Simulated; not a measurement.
Start of a relaxation of hcp Y (0 0 1) on tetragonal ZrO2 (1 0 1) (film strained to the substrate, started from cuts of the bulks and a machine-learned relaxation; slabs Zr10O20 and Y8, which can lie off the formulas), prepared with a machine-learned potential:

```
CELL_PARAMETERS angstrom
      6.40475     0.00000    -0.12972
      0.00000     3.62105     0.09223
      2.67236     1.56755    26.20789
ATOMIC_POSITIONS crystal
  Zr 0.43482 0.54292 0.06154
  Zr 0.89917 0.08667 0.06334
  O  0.24099 0.06578 0.04922
  O  0.57899 0.01973 0.09909
  O  0.94263 0.55701 0.10006
  O  0.67330 0.32641 0.00765
  Zr 0.02540 0.49202 0.17847
  Zr 0.51242 0.98767 0.17660
  O  0.85387 0.99961 0.17230
  O  0.20315 0.96209 0.21529
  O  0.57050 0.46334 0.21792
  O  0.32763 0.49808 0.14356
  Zr 0.64151 0.41434 0.29597
  Zr 0.13100 0.91540 0.29428
  O  0.46487 0.91575 0.29371
  O  0.81854 0.89285 0.33119
  O  0.18325 0.39026 0.33526
  O  0.94813 0.43644 0.26083
  Zr 0.25991 0.34228 0.41381
  Zr 0.74670 0.84425 0.41086
  O  0.08408 0.84361 0.41084
  O  0.43933 0.82062 0.44737
  O  0.80372 0.31814 0.45171
  O  0.56639 0.36370 0.37805
  Zr 0.87653 0.27136 0.52951
  Zr 0.34836 0.76991 0.52887
  O  0.68126 0.76371 0.53623
  O  0.04489 0.73255 0.57110
  O  0.40012 0.23258 0.58200
  O  0.19162 0.28923 0.49627
  Y  0.58906 0.69243 0.62757
  Y  0.09385 0.18758 0.63322
  Y  0.28807 0.49310 0.74010
  Y  0.78438 0.99023 0.73951
  Y  0.60253 0.41758 0.84783
  Y  0.10652 0.89456 0.84935
  Y  0.27503 0.23999 0.96000
  Y  0.75749 0.84167 0.95428
```

Level of theory: PBE (plane waves to 420 eV, PAW). Spin–orbit coupling is left out; the runs are not spin-polarised. Its k-point mesh 5×9×1, Fermi–Dirac width 0.05 eV.

Held fixed: cell quantities a, b, gamma; free forces relaxed under 0.04 eV/Å.

Task: What does it relax into, and how much energy is released?

Result: The energy falls by 0.833 eV, and the end has space group P1.

```
CELL_PARAMETERS angstrom
      6.40356     0.00181    -0.17929
      0.00193     3.61813     0.17224
      2.47219     2.14334    26.34250
ATOMIC_POSITIONS crystal
  Zr 0.40091 0.62817 0.06661
  Zr 0.86554 0.15614 0.06435
  O  0.20407 0.15890 0.05427
  O  0.55454 0.10457 0.10326
  O  0.90940 0.62107 0.10088
  O  0.59156 0.25993 0.00693
  Zr 0.99487 0.54315 0.18084
  Zr 0.49073 0.04054 0.18107
  O  0.83739 0.04710 0.17548
  O  0.18899 0.99545 0.21790
  O  0.56846 0.50717 0.21509
  O  0.29118 0.56222 0.14533
  Zr 0.63780 0.42896 0.29621
  Zr 0.12980 0.92671 0.29518
  O  0.47745 0.93619 0.28833
  O  0.82665 0.89194 0.33248
  O  0.20778 0.39361 0.33154
  O  0.93593 0.45832 0.26228
  Zr 0.27742 0.31776 0.41193
  Zr 0.76405 0.81866 0.41013
  O  0.10660 0.82208 0.40706
  O  0.46091 0.78323 0.44777
  O  0.82169 0.28085 0.45048
  O  0.57495 0.35052 0.37704
  Zr 0.90439 0.20895 0.52713
  Zr 0.37632 0.70905 0.52623
  O  0.71213 0.70188 0.53386
  O  0.07780 0.66870 0.56818
  O  0.43795 0.16264 0.57510
  O  0.21140 0.23946 0.49386
  Y  0.66100 0.61664 0.62302
  Y  0.15555 0.10765 0.63164
  Y  0.28932 0.50307 0.74061
  Y  0.79133 0.00476 0.73982
  Y  0.59462 0.40367 0.84523
  Y  0.09193 0.89506 0.84943
  Y  0.24669 0.26574 0.96765
  Y  0.72090 0.79496 0.96054
```
